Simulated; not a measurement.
The starting structures come from a database of crystals and need not be the phases stable at ambient conditions.

 Where the default PAW files enter, the runs use the earlier of the program's two default sets.

**Evanescent states of SrGaGeH (P3m1, not sure to be the ambient phase, 4 atoms a cell, 19.2 Å³ an atom) along the normal of (100)**

Calculation: PBEsol (plane waves, PAW).

The gap is the functional's own. No spin-orbit coupling. Mid-gap values are interpolated on the energy grid.

Energies count from the valence-band top; κ is the least over a 8×6 mesh across the current.

```
E (eV)  κ (1/Å)  where
------  -------  -----
0.03      0.031  off Γ
0.07      0.032  off Γ
0.12      0.032  off Γ
0.17      0.032  off Γ
0.23      0.031  off Γ
0.28      0.029  off Γ
0.33      0.026  off Γ
0.38      0.022  off Γ
0.42      0.013  off Γ
```

### Question
How thick must the barrier be to attenuate the transmission by 10^8 when the electrodes' Fermi level lies at 0.12 eV, and what attenuation does that film give at 0.28 eV?

### Answer
d = 8 ln 10 / (2 × 0.032) = 287.8 Å. At 0.28 eV it gives 8 × 0.029/0.032 = 7.2 decades.
